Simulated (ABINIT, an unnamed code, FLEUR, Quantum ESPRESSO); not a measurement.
One structure in several programs: Tc3Ni (P6_3/mmc, 8 atoms in the cell)

Self-consistent single point.

```xyz
8
Lattice="5.4168 0.0000 0.0000 -2.7084 4.6911 0.0000 0.0000 0.0000 4.3720" Properties=species:S:1:pos:R:3 pbc="T T T"
Ni     2.7084     1.5637     1.0930
Ni     0.0000     3.1274     3.2790
Tc     2.7084     3.1344     3.2790
Tc     0.0000     1.5567     1.0930
Tc    -1.3603     3.9127     1.0930
Tc     4.0686     0.7783     3.2790
Tc     1.3481     0.7783     3.2790
Tc     1.3603     3.9127     1.0930
```

All programs got the same cell, k-point mesh and kind of occupations (in the unnamed code's words: kpoints.mp_grid.grid = 5 5 5; scf.occupations.method = gaussian; scf.occupations.width = 0.0147 Ry); potentials, basis and cutoffs differ from program to program.

```tsv
code	model	pressure (GPa)	largest force (eV/Å)	cutoff
Quantum ESPRESSO	LDA (PZ), GBRV 1.5 ultrasoft (LDA) pseudopotentials	-23.51	0.189	50 Ry
FLEUR	LDA (Perdew-Zunger), all-electron FLAPW (FLEUR), scalar-relativistic valence	–	0.176	Kmax 4.2 1/bohr
unnamed code	LDA (PW92), PAW files	-23.18	0.185	36.7 Ry
ABINIT	LDA (PW92), norm-conserving pseudopotentials (PseudoDojo nc-sr-04 LDA standard)	-22.96	0.176	49 Ha
```

A dash marks a value that a program does not give, or that is left out as unsure.

The spread over the programs that give each value: pressure within 0.55 GPa; largest force within 0.013 eV/Å.

The starting cell comes from a database of computed structures (which also holds hypothetical and non-ambient phases and stackings), without a prior relaxation at this level. Its lattice was rescaled by a random factor within 2.5 % of one. On the unnamed code's run: Spin polarisation is off. In the base run, with a pressure of about -23 GPa the cell is away from its equilibrium volume at this level. The cutoff lies below the one recommended for these files, which can add to the unnamed code's differences from the others.

Q: Why do the programs differ, and what cannot be compared?

A: Differences of this kind can come from the potentials, where these differ, and from what each basis and cutoff leave unconverged. The valence holds different numbers of electrons (Quantum ESPRESSO 126, FLEUR 122, the unnamed code 126, ABINIT 126). The zero of total energies and Fermi levels follows the potentials and each program's conventions, so they are not compared here. FLEUR treats all electrons, but the usual bases taken here (sphere radii, linearisation, local orbitals, empty states) were not tested for convergence, so the values are no reference for the others. The unnamed code's pressure is given at a fixed set of plane waves, as the other plane-wave codes print theirs; with its correction for the finite basis it is -23.11 GPa. The smearing width is the same in all four programs (0.0147 Ry is 0.2 eV), so it does not explain the differences. The unnamed code ran LDA on PAW files that were not all made for that functional, which can add to its differences from the others. The same LDA comes in different parametrisations, which differ slightly.

Left out of this page: Elk (unsound by tests on forces, stress, charge or solver warnings); SIESTA (failed or unconverged).

Keys are those of the unnamed code.
